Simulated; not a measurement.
Here is the system:

```xyz
12
Lattice="3.6169 0.0000 0.0000 0.0000 3.6169 0.0000 0.0000 0.0000 10.5539" Properties=species:S:1:pos:R:3 pbc="T T T"
Zr     0.0000     0.0000     7.9121
Zr     0.0000     0.0000     2.6418
Zr     1.8084     1.8084     0.0000
Hf     1.8084     1.8084     5.2769
O      0.0000     1.8084     8.9326
O      0.0000     1.8084     3.6640
O      0.0000     1.8084     1.0207
O      0.0000     1.8084     6.2890
O      1.8084     0.0000     9.5332
O      1.8084     0.0000     4.2649
O      1.8084     0.0000     1.6213
O      1.8084     0.0000     6.8899
```

No spin polarisation.

Calculations: PBE, no SOC. k-mesh 9×9×3 (Γ-centred); smearing 0.05 eV (Fermi–Dirac).

**Question.** What gap character (in this cell's own zone, which can be folded) does the calculation give?

**Answer.** Indirect, M–Γ (55 % along) → Γ.

**Question.** What is the computed band gap?

**Answer.** 4.12 eV.

These are small ordered cells, not random alloys; other orderings at the same x differ. Spin-orbit coupling, missing from the scalar runs, can matter with Hf. Stability against distortions was not tested. The cell was made from HfO2 by this change: x(Zr) = 0.75, 12 atoms, P-4m2.
